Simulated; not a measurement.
In-plane lattice constant a (hexagonal axes) of layered BN (R3m, No. 160, 2 atoms in the primitive rhombohedral cell; start mp-13150; a measured phase of this formula has another space group) at several levels of theory

No measured value is used here.

```tsv
level (code)	value (Å)
LDA	[?]
PBE	[?]
PBEsol	2.504
PBE-D3(BJ)	2.506
r²SCAN	2.501
r²SCAN+rVV10	2.500
HSE06	2.495
```

Task: Complete the blanks.

Result: 
- LDA, value (Å): 2.489
- PBE, value (Å): 2.512

PBE, PBE-D3(BJ), HSE06: the relaxation could not lower the start's symmetry, so the cell can be a saddle point above a distorted one. Cutoffs and k meshes differ between the levels. The program's density-functional and Hartree–Fock values are scalar-relativistic unless marked +SOC, with PAW data made under PBE.

A start named mp-… is a Materials Project structure, which need not be a measured phase.
